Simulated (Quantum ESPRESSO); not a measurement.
# A self-consistent single point of BaAlH₅ (Pna2_1, 28 atoms in the cell) with Quantum ESPRESSO

Computed with PBEsol, PseudoDojo standard norm-conserving (PBESOL) pseudopotentials (plane waves; Quantum ESPRESSO 7.5).

The input file:

```fortran
&control
  calculation = 'scf'
  outdir = './tmp/'
  pseudo_dir = './'
  tprnfor = .true.
  tstress = .true.
/
&system
  ibrav = 0
  nat = 28
  ntyp = 3
  ecutwfc = 75
  occupations = 'fixed'
  nbnd = 40
/
&electrons
  conv_thr = 1.0d-10
  mixing_beta = 0.3
/
ATOMIC_SPECIES
Ba   137.3270  Ba.upf
Al    26.9815  Al.upf
H      1.0080  H.upf
ATOMIC_POSITIONS crystal
Ba    0.8135200000    0.3449600000    0.2541300000
Ba    0.1864800000    0.6550400000    0.7541300000
Ba    0.6864800000    0.8449600000    0.7541300000
Ba    0.3135200000    0.1550400000    0.2541300000
Al    0.4598200000    0.6532200000    0.2288400000
Al    0.5401800000    0.3467800000    0.7288400000
Al    0.0401800000    0.1532200000    0.7288400000
Al    0.9598200000    0.8467800000    0.2288400000
H     0.4931100000    0.5507300000    0.9105400000
H     0.5068900000    0.4492700000    0.4105400000
H     0.0068900000    0.0507300000    0.4105400000
H     0.9931100000    0.9492700000    0.9105400000
H     0.9174100000    0.6582400000    0.0252500000
H     0.0825900000    0.3417600000    0.5252500000
H     0.5825900000    0.1582400000    0.5252500000
H     0.4174100000    0.8417600000    0.0252500000
H     0.9226400000    0.7134200000    0.5002900000
H     0.0773600000    0.2865800000    0.0002900000
H     0.5773600000    0.2134200000    0.0002900000
H     0.4226400000    0.7865800000    0.5002900000
H     0.1404400000    0.8055100000    0.2335400000
H     0.8595600000    0.1944900000    0.7335400000
H     0.3595600000    0.3055100000    0.7335400000
H     0.6404400000    0.6944900000    0.2335400000
H     0.7950500000    0.9547600000    0.2144100000
H     0.2049500000    0.0452400000    0.7144100000
H     0.7049500000    0.4547600000    0.7144100000
H     0.2950500000    0.5452400000    0.2144100000
K_POINTS automatic
3 4 5  0 0 0
CELL_PARAMETERS bohr
  17.3231911940     0.0000000000     0.0000000000
   0.0000000000    13.2504780167     0.0000000000
   0.0000000000     0.0000000000     9.5738741118
```

Output, abridged:

```
     Message from routine setup:
     using ibrav=0 with symmetry is DISCOURAGED, use correct ibrav instead
     G-vector sticks info
     --------------------
     sticks:   dense  smooth     PW     G-vecs:    dense   smooth      PW
     Sum        5487    5487   1491               192815   192815   27433

     bravais-lattice index     =            0
     lattice parameter (alat)  =      17.3232  a.u.
     unit-cell volume          =    2197.5925 (a.u.)^3
     number of atoms/cell      =           28
     number of atomic types    =            3
     number of electrons       =        72.00
     number of Kohn-Sham states=           40
     kinetic-energy cutoff     =      75.0000  Ry
     charge density cutoff     =     300.0000  Ry
     scf convergence threshold =      1.0E-10
     mixing beta               =       0.3000
     number of iterations used =            8  plain     mixing
     Exchange-correlation= PBESOL
                           (   1   4  10   8   0   0   0)

     crystal axes: (cart. coord. in units of alat)
               a(1) = (   1.000000   0.000000   0.000000 )
               a(2) = (   0.000000   0.764898   0.000000 )
               a(3) = (   0.000000   0.000000   0.552662 )

     reciprocal axes: (cart. coord. in units 2 pi/alat)
               b(1) = (  1.000000  0.000000  0.000000 )
               b(2) = (  0.000000  1.307363  0.000000 )
               b(3) = (  0.000000  0.000000  1.809423 )

     ./Ba.upf
     Pseudo is Norm-conserving + core correction, Zval = 10.0
     Using radial grid of 1938 points,  8 beta functions with:

     ./Al.upf
     Pseudo is Norm-conserving + core correction, Zval =  3.0
     Using radial grid of 1876 points,  6 beta functions with:

     ./H.upf
     Pseudo is Norm-conserving, Zval =  1.0
     Using radial grid of 1180 points,  3 beta functions with:

     atomic species   valence    mass     pseudopotential
     Ba               10.00   137.32700     Ba( 1.00)
     Al                3.00    26.98150     Al( 1.00)
     H                 1.00     1.00800     H ( 1.00)

      4 Sym. Ops. (no inversion) found ( 3 have fractional translation)

   Cartesian axes

     site n.     atom                  positions (alat units)
         1        Ba     tau(   1) = (   0.8135200   0.2638593   0.1404481  )
         2        Ba     tau(   2) = (   0.1864800   0.5010389   0.4167792  )
         3        Ba     tau(   3) = (   0.6864800   0.6463084   0.4167792  )
         4        Ba     tau(   4) = (   0.3135200   0.1185898   0.1404481  )
         5        Al     tau(   5) = (   0.4598200   0.4996468   0.1264712  )
         6        Al     tau(   6) = (   0.5401800   0.2652514   0.4028024  )
   [... 17 lines left out ...]
        24        H      tau(  24) = (   0.6404400   0.5312142   0.1290687  )
        25        H      tau(  25) = (   0.7950500   0.7302942   0.1184963  )
        26        H      tau(  26) = (   0.2049500   0.0346040   0.3948274  )
        27        H      tau(  27) = (   0.7049500   0.3478451   0.3948274  )
        28        H      tau(  28) = (   0.2950500   0.4170531   0.1184963  )

     number of k points=    18
                       cart. coord. in units 2pi/alat
        k(    1) = (   0.0000000   0.0000000   0.0000000), wk =   0.0333333
        k(    2) = (   0.0000000   0.0000000   0.3618847), wk =   0.0666667
        k(    3) = (   0.0000000   0.0000000   0.7237693), wk =   0.0666667
   [... 15 lines left out ...]

     Dense  grid:   192815 G-vectors     FFT dimensions: (  96,  80,  54)

     Initial potential from superposition of free atoms

     starting charge      71.9294, renormalised to      72.0000

     Self-consistent Calculation

     iteration #  1     ecut=    75.00 Ry     beta= 0.30
     Davidson diagonalization with overlap
     ethr =  1.00E-02,  avg # of iterations =  6.5

     total energy              =    -266.36372144 Ry
     estimated scf accuracy    <       1.27776473 Ry

     iteration #  2     ecut=    75.00 Ry     beta= 0.30
     Davidson diagonalization with overlap
     ethr =  1.77E-03,  avg # of iterations =  1.8

     total energy              =    -266.22163749 Ry
     estimated scf accuracy    <       0.43243125 Ry

     iteration #  3     ecut=    75.00 Ry     beta= 0.30
     Davidson diagonalization with overlap
     ethr =  6.01E-04,  avg # of iterations =  4.8

     total energy              =    -266.30425862 Ry
     estimated scf accuracy    <       0.01474544 Ry

   [... 8 blocks of this kind left out ...]

     iteration # 12     ecut=    75.00 Ry     beta= 0.30
     Davidson diagonalization with overlap
     ethr =  1.13E-11,  avg # of iterations =  5.3

     total energy              =    -266.31780758 Ry
     estimated scf accuracy    <          8.3E-09 Ry

     iteration # 13     ecut=    75.00 Ry     beta= 0.30
     Davidson diagonalization with overlap
     ethr =  1.13E-11,  avg # of iterations =  2.2

     End of self-consistent calculation

          k = 0.0000 0.0000 0.0000 ( 24085 PWs)   bands (ev):

   -21.7545 -21.7386 -21.7149 -21.7140  -7.3499  -7.2363  -7.2336  -7.1146
    -7.0751  -6.9786  -6.9458  -6.8866  -6.8733  -6.8694  -6.8388  -6.8044
    -3.1644  -2.1231  -0.9988  -0.3769   0.4670   1.1412   1.1447   1.2444
     1.3521   1.8075   2.3585   2.5214   2.9767   2.9805   3.1414   3.1933
     3.2393   3.7190   4.1956   4.4284   7.6487   7.9360   7.9559   8.1040

          k = 0.0000 0.0000 0.3619 ( 24096 PWs)   bands (ev):

   -21.7493 -21.7349 -21.7173 -21.7150  -7.3143  -7.2033  -7.1965  -7.1325
    -7.1187  -7.0164  -6.9809  -6.9410  -6.9308  -6.8862  -6.8689  -6.8280
    -2.8754  -2.0659  -0.9490  -0.7580   0.6865   0.9217   1.2471   1.3476
     1.4144   1.7204   2.2816   2.5279   2.7386   2.8091   2.9852   3.0107
     3.6137   3.8296   4.2079   4.7697   7.7719   7.9295   8.3977   8.4847

   [... 16 blocks of this kind left out ...]

     highest occupied, lowest unoccupied level (ev):     5.0456    7.5939

!    total energy              =    -266.31780758 Ry
     estimated scf accuracy    <          7.5E-11 Ry

     The total energy is the sum of the following terms:
     one-electron contribution =     -11.58952364 Ry
     hartree contribution      =      30.01086726 Ry
     xc contribution           =     -75.14236186 Ry
     ewald contribution        =    -209.59678934 Ry

     convergence has been achieved in  13 iterations

     Forces acting on atoms (cartesian axes, Ry/au):

     atom    1 type  1   force =    -0.00030799   -0.00201683    0.00223486
     atom    2 type  1   force =     0.00030799    0.00201683    0.00223486
     atom    3 type  1   force =     0.00030799   -0.00201683    0.00223486
     atom    4 type  1   force =    -0.00030799    0.00201683    0.00223486
     atom    5 type  2   force =    -0.00185813   -0.00043884   -0.00064607
     atom    6 type  2   force =     0.00185813    0.00043884   -0.00064607
   [... 17 lines left out ...]
     atom   24 type  3   force =     0.01331854    0.00318231   -0.00046356
     atom   25 type  3   force =    -0.01125395    0.00506849   -0.00107886
     atom   26 type  3   force =     0.01125395   -0.00506849   -0.00107886
     atom   27 type  3   force =     0.01125395    0.00506849   -0.00107886
     atom   28 type  3   force =    -0.01125395   -0.00506849   -0.00107886

     Total force =     0.050802     Total SCF correction =     0.000007

          total   stress  (Ry/bohr**3)                   (kbar)     P=       -4.05
  -0.00002978   0.00000000   0.00000000           -4.38        0.00        0.00
   0.00000000  -0.00002318   0.00000000            0.00       -3.41        0.00
   0.00000000   0.00000000  -0.00002961            0.00        0.00       -4.36

   JOB DONE.
```

The run converged in 13 iterations.

The starting cell comes from a database of computed structures (which also holds hypothetical and non-ambient phases and stackings), without a prior relaxation at this level. Its lattice was rescaled by a random factor within 2.5 % of one.

Cost on one core of a shared machine: roughly 10 min.
